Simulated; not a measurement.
Consider OsSb2 (space group Pnnm, No. 58; a = 5.9546 Å, b = 6.6881 Å, c = 3.2045 Å). Axes: x, y, z lie along a, b, c of the conventional cell.

It is then changed as follows: uniaxial strain ε_yy = +0.89 %, all other strain components held at zero, atoms relaxed at fixed cell.

Levels (PAW): PBEsol (420 eV, spin-orbit coupling left out); r2SCAN (500 eV, no spin-orbit coupling); HSE06 (420 eV, no SOC).

One geometry, relaxed with PBEsol, under each level:

```tsv
level	band gap	lowest conduction level above the VBM at special points	pressure
PBEsol	0.36 eV	Z 1.09 eV; T 1.10 eV; R 1.12 eV; U 1.45 eV	-14.0 kbar
r2SCAN	0.56 eV	Z 1.34 eV; T 1.38 eV; R 1.42 eV; U 1.75 eV	11.3 kbar
HSE06	0.89 eV	Z 1.82 eV; T 1.87 eV; R 1.92 eV; Γ 2.89 eV	–
```

Single points use the geometry relaxed with PBEsol. Their cutoffs differ, which shifts pressures a little. HSE06 gaps are upper bounds (no full band path). With Os and Sb present, leaving out spin-orbit coupling can change the band edges. No phonon test of stability was made.
